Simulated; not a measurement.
Cost and result by functional for the surface energy of the (110) surface of zinc-blende ZnTe in its 1x1 cell (cut with top plane Te + Zn, bottom plane Te + Zn), outermost plane spacing 2.18 Å in the ideal cut, in the program (plane waves, PAW). Single points on the PBE structure, on one kind of machine; costs are rough ratios of the slab run's core time (references not counted) to the cheapest single point. r2SCAN's cost holds its higher cutoff (500 against 420 eV). Differences are taken against HSE06 for comparison alone: no measured value is at hand, so the table doesn't rank accuracy. HSE06 ran on a coarser k-mesh, which lowers its cost and carries part of its shift.

Set-up: 12 atoms, Te6Zn6, 10.9 Å thick at the start; mesh 6x4x1; 0.025 eV smearing; dipole correction on; all atoms relaxed; symmetry of the start imposed; no spin, no spin-orbit, no U. These notes are the PBE run's.

| functional | relative cost | surface energy (J/m²) | less HSE06 (J/m²) |
|---|---|---|---|
| PBEsol | 1 | 0.33 | 0.06 |
| LDA | 1 | 0.41 | 0.14 |
| RPBE | 1 | 0.14 | -0.13 |
| r2SCAN | 2 | 0.32 | 0.05 |
| HSE06 | 10 | 0.27 | 0.00 |
| PBE (the relaxed run's value) | – | 0.24 | -0.03 |

The values span 0.26 J/m², while the single points' costs differ by a factor of roughly 10. Differences are of unrounded values.

The program is a quantum-chemistry and plane-wave code.
